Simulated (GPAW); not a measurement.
## Equation of state of wurtzite BN (space group 186): energy against volume (GPAW, LDA)

```
BN
1.0
    2.45082     0.00000     0.00000
   -1.22541     2.12248     0.00000
    0.00000     0.00000     4.05587
B N
2 2
Direct
  0.33333   0.66667   0.00000
  0.66667   0.33333   0.50000
  0.33333   0.66667   0.37500
  0.66667   0.33333   0.87500
```

Method: LDA (Perdew-Wang 92), GPAW PAW datasets LDA (gpaw-data 1.0.1) (plane waves; GPAW). Settings: mode = pw; ecut = 1040 eV; xc = LDA; kpts = 15 15 8; mesh shift (steps) = 0 0 0; occupations.name = fermi-dirac; occupations.width = 0.01 eV; nbands = -6; convergence.density = 1e-05 e/electron; convergence.bands = -4; symmetry.symmorphic = false; symmetry.tolerance = 0.0005; maxiter = 150. The cell above is the first row's. The rows scale it uniformly. In all rows fractional positions and the k mesh are held. E is the free energy at the stated smearing, counted from the lowest row.

| V (Å^3/atom) | E (meV/atom) |
|---|---|
| 5.274 | 58.49 |
| 5.389 | 32.89 |
| 5.504 | 15.05 |
| 5.618 | 4.30 |
| 5.733 | 0.00 |
| 5.848 | 1.57 |
| 5.962 | 8.50 |
| 6.077 | 20.30 |
| 6.192 | ? |

Taking the third-order Birch-Murnaghan form, a cubic in V^(-2/3) for E over the 8 complete rows: With u = V^(-2/3) - 0.315, the rows have u = 0.015045, 0.010333, 0.005785, 0.001431, -0.002815, -0.006921, -0.010861, -0.014710. Least squares gives E = 2.203 + 1253.44·u + 167186·u² - 118545·u³. Residuals (row less fit): -0.010, 0.015, 0.024, -0.039, -0.002, -0.005, 0.037, -0.019; standard error 0.032 (degrees of freedom: 4). Its minimum lies at u = -0.003734, so V0 = (0.311266)^(-3/2) = 5.758. There d²E/du² = 337000 and d³E/du³ = -711300, so B0 = (4/9) × 5.758^(-7/3) × 337000 × 0.160218 = 404 GPa (the last factor turns the table's units into GPa), and B0' = 4 + (2/3) × 0.311266 × (-711300)/337000 = 3.6. The program's pressures in the fitted runs (not shown) pass through zero at V = 5.76, 0.04 % from this V0.

Predict the withheld E at V = 6.192 from the fit, and compare with the calculation.

u = -0.018440, so E = 2.203 + 1253.44 × (-0.018440) + 167186 × (-0.018440)² - 118545 × (-0.018440)³ = 36.682 meV/atom. The calculation gives 36.56 meV/atom, 0.122 meV/atom below the prediction (0.2 % of the range of E in the table). The row lies outside the fitted rows, so this is an extrapolation. From the scatter of the fitted rows alone, a prediction at this place has a standard error of 0.078 meV/atom, so the miss is 1.6 times that.

Carrying the step between the two nearest rows on in a straight line would have given 32.10, off by 4.46; series whose last step already gives the withheld value aren't shown. The scan was laid around a cell of about the measured size, scaled by a guess for this functional; axis ratios and inner coordinates come from that cell. This is a metastable polymorph. The runs keep the symmetry of the cell, so they don't test it for distortions. The shape of the cell and the inner coordinates aren't relaxed, so V0 and B0 belong to this uniform scaling; a relaxed crystal lies no higher in energy and is usually softer (forces reach 0.15 eV/Å in these rows). Cutoffs and mesh are single choices, not tested for convergence of this quantity. Series with a scatter that would blur these digits, or in which a gap closes, are not shown. Nor are scans whose minimum lies at an end fitted in this form.
